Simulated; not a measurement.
**Energy of the reaction between neutral defects in AlP (zinc blende, F-43m): levels of theory**

This concerns the energy of the reaction between neutral defects in AlP (zinc blende, F-43m). Reaction: 63 AlP (zinc blende) → cell A + cell B. Negative: the products are lower in energy.

A: a supercell of 64 sites of AlP (zinc blende, F-43m) with one empty P site amid 4 Al; an odd number of electrons; spin state with PBE: net moment 0.5 μB a cell.

B: a supercell of 64 sites of AlP (zinc blende, F-43m) with one empty Al site amid 4 P; an odd number of electrons; spin state with PBE: parallel moments, net moment 1.5 μB a cell.

Method: PAW, neutral cells at 0 K with nuclei at rest, on structures from PBE. The program runs with its default PAW set. Other levels take these structures. The lattices are those relaxed with PBE, so at other levels the solids can be strained, which adds to the spread. Larger cells are relaxed from a start prepared with the learned potential CHGNet till forces fall under 0.03 eV/Å, which some starts already meet. A dispersion term (D3(BJ), or D4 for r2SCAN) was computed beside these levels and is taken off wherever the name lacks it. Spin states are those reached from the starting moments, not proven ground states. The fractional moments are an artefact of the cell size and smearing: the defect levels form partly filled bands, whereas an isolated vacancy with an odd number of electrons has a whole, odd moment in μB. The energies are thus those of these cells, not of isolated vacancies. The state moves with the level: A has a net moment of 0.2 μB with LDA and 0.5 μB with PBE.

```
Functional  value (eV)
----------  ----------
PBE               8.24
PBE+D3(BJ)        8.85
LDA                  …
PBEsol            8.47
RPBE              8.03
```

Complete the blanks.


- LDA, value (eV): 8.78

The levels shown span 0.82 eV, from RPBE (8.03) to PBE+D3(BJ) (8.85).
